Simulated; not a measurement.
## The (320) surface of fcc Pd in its 1x1 cell, outermost plane spacing 0.55 Å in the ideal cut

All values below come from r2SCAN, at the PBE geometry (plane waves to 500 eV, PAW).

Slab: 20 atoms, 10.4 Å thick at the start (thin: gaps and levels are the slab's own); k 10x6x1, smearing 0.1 eV, dipole-corrected; single point; on the structure that PBE left under its start's symmetry; no spin, no spin-orbit, no U.

```json
{
 "surface energy (mean of both faces)": "1.85 J/m^2",
 "work_function_of_the_top_face": "4.71 eV",
 "cost": "roughly 27 core-minutes"
}
```
